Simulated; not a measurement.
## ScCl, thickness series

Base system: ScCl (space group R-3m, No. 166; ferromagnetic; layered, stacked along the Cartesian z axis).

```cif
data_Cl6Sc6
_chemical_formula_sum 'Sc6 Cl6'
_space_group_name_H-M_alt 'R-3m :H'
_space_group_IT_number 166
_space_group_name_Hall '-R 3 2"'
_cell_length_a 3.45919
_cell_length_b 3.45919
_cell_length_c 26.53641
_cell_angle_alpha 90.000
_cell_angle_beta 90.000
_cell_angle_gamma 120.000
loop_
_atom_site_label
_atom_site_type_symbol
_atom_site_symmetry_multiplicity
_atom_site_Wyckoff_symbol
_atom_site_fract_x
_atom_site_fract_y
_atom_site_fract_z
_atom_site_occupancy
Sc1 Sc 6 c 0.00000 0.00000 0.21400 1
Cl1 Cl 6 c 0.00000 0.00000 0.39129 1
```
(The calculation used a cell of 4 atoms; values per cell refer to that cell.)

Free-standing slabs (4 atom(s) a layer) normal to the stacking axis with 15 Å of vacuum; in-plane cell relaxed.

The values are results of r2SCAN+rVV10, scalar-relativistic without spin-orbit coupling, not measurements.

```csv
variant,thickness between the outermost nuclei,largest site moment,shortest interatomic distance
base,–,0.38 μB,2.577 Å
1 layer,5.77 Å,0.38 μB,2.578 Å
2 layers,___,0.40 μB,2.577 Å
3 layers,___,0.40 μB,2.576 Å
```

Problem. Some entries are withheld; estimate them.

Solution. 
- 2 layers, thickness between the outermost nuclei: 14.63 Å
- 3 layers, thickness between the outermost nuclei: 23.48 Å

The magnetic state is the one reached from the starting moments; the real material's order can differ, and small cells can't hold many antiferromagnetic ones. Stability against distortions was not tested.
